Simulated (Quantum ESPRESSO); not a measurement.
**Short convergence ladders for CuZn (P4mm, 2 atoms in the cell)**

```xyz
2
Lattice="2.9411 0.0000 0.0000 0.0000 2.9411 0.0000 0.0000 0.0000 2.9411" Properties=species:S:1:pos:R:3 pbc="T T T"
Zn     1.4706     1.4706     1.5206
Cu     0.0000     0.0000     0.0000
```

Base method: PBE, SSSP 1.1.2 efficiency (PBE) pseudopotentials (plane waves; Quantum ESPRESSO).

Base settings: ecutwfc = 50 Ry; ecutrho = 400 Ry; occupations = smearing; smearing = gauss; degauss = 0.0073499 Ry; potentials = {Zn: Zn_pbe_v1.uspp.F.UPF, Cu: Cu_pbe_v1.2.uspp.F.UPF}; K_POINTS = automatic 5 5 5 0 0 0; conv_thr = 1e-11 Ry.

The count of work is k-points × plane waves × bands × iterations; it is no time. 

**Shifted k-point meshes**

Only quantities that move along the ladder and can be compared are tabulated.

| K_POINTS | free energy less the last step's (meV/atom) | pressure (GPa) | largest difference of a force vector from the last step's (eV/Å) | count of work / last |
|---|---|---|---|---|
| automatic 2 2 2 1 1 1 | 1244.60 | 9.88 | 0.020 | 0.0013 |
| automatic 4 4 4 1 1 1 | 102.43 | 4.21 | 0.003 | 0.0081 |
| automatic 6 6 6 1 1 1 | -33.41 | 1.90 | 0.000 | 0.023 |
| automatic 8 8 8 1 1 1 | 9.23 | 2.15 | 0.005 | 0.054 |
| automatic 10 10 10 1 1 1 | 1.51 | 2.10 | 0.000 | 0.10 |
| automatic 22 22 22 1 1 1 | 0.00 | 2.09 | 0.000 | 1.0 |

Coarsest K_POINTS that holds the free energy within 5 meV/atom of the last step, with all finer ones: automatic 10 10 10 1 1 1, at 0.10 of the last step's count of work; the step before is off by 9.2 meV/atom.

Coarsest K_POINTS that holds the pressure within 1 GPa of the last step, with all finer ones: automatic 6 6 6 1 1 1, at 0.023 of the last step's count of work; the step before is off by 2.1 GPa.

Coarsest K_POINTS that holds the forces within 0.01 eV/Å of the last step, with all finer ones: automatic 4 4 4 1 1 1, at 0.0081 of the last step's count of work; the step before is off by 0.020 eV/Å.

**The width of Fermi-Dirac smearing**

In this ladder: smearing = fd; K_POINTS = automatic 8 8 8 0 0 0.

Narrow widths need finer meshes than wide ones, so the last steps can hold mesh noise.

Only quantities that move along the ladder and can be compared are tabulated; pressure and forces are left out, as mesh noise rules them at narrow widths.

```tsv
degauss	free energy less the last step's (meV/atom)	energy extrapolated to zero width less the last step's (meV/atom)
0.073499 Ry	-515.11	110.44
0.036749 Ry	-98.40	8.69
0.02205 Ry	-31.77	-1.45
0.0073499 Ry	0.00	0.00
```

Widest degauss that holds the free energy within 5 meV/atom: not settled: the last two steps still differ by 32 meV/atom, over half the tolerance, so the ladder does not show it.

Widest degauss that holds the energy extrapolated to zero width within 2 meV/atom: not settled: the last two steps still differ by 1.4 meV/atom, over half the tolerance, so the ladder does not show it.

The extrapolation to zero width removes most of the smearing's effect on the energy.

**The SCF threshold**

The mesh stays at the base's, so the ladder's end is converged at best in this setting alone.

Only quantities that move along the ladder and can be compared are tabulated.

```tsv
conv_thr	free energy less the last step's (meV/atom)	count of work / last
0.0073 Ry	3.66	0.47
7.3e-05 Ry	0.04	0.58
7.3e-07 Ry	0.00	0.63
7.3e-09 Ry	0.00	0.74
1e-11 Ry	0.00	0.95
7.3e-14 Ry	0.00	1.0
```

Coarsest conv_thr that holds the free energy within 2 meV/atom of the last step, with all finer ones: 7.3e-05 Ry; the step before is off by 3.7 meV/atom.

On the base run: the starting cell has typed, rounded lattice constants, without a prior relaxation at this level. Its lattice was rescaled by up to half a per cent. One atom was moved a little off its site on purpose. Spin polarisation is off. Without a gap this mesh is coarse (it stands for a supercell whose shortest vector is 15 Å).

Left out of this page: 2 runs of the series outside the window shown, repeating another row's setting, or not comparable.
